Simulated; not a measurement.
**Response to strain in MoSi2**

Take MoSi2 (space group I4/mmm, No. 139; relaxed with 0.1 eV smearing) as the base.

```xyz
3
Lattice="-1.6084 1.6084 3.9374 1.6084 -1.6084 3.9374 1.6084 1.6084 -3.9374" Properties=species:S:1:pos:R:3 pbc="T T T"
Mo     0.0000     0.0000     0.0000
Si     0.0000     0.0000     2.6386
Si     0.0000     0.0000     5.2361
```

Cartesian axes are those of the cell as printed.

Strains are applied to the cell and any free atomic positions relax; under biaxial strain the out-of-plane vector relaxes too.

Calculations: DFT with PBE, PAW potentials and a 420 eV plane-wave cutoff, no spin-orbit coupling, earlier PAW set.

Candidates:
(a) biaxial strain +0.99 %, plane normal [001], relaxed out of plane
(b) tensor shear ε_yz = +0.98 %
(c) tensor shear ε_yz = −1.29 %

Notes on the quantities. energy relative to the base: free energy F.

Task: Order them by energy relative to the base, highest first.

Result: (c) tensor shear ε_yz = −1.29 % (+5.5 meV/atom), (a) biaxial strain +0.99 %, plane normal [001], relaxed out of plane (+3.8 meV/atom), (b) tensor shear ε_yz = +0.98 % (+3.1 meV/atom)

Whether these cells are dynamically stable was not tested. All final runs are without spin polarisation.
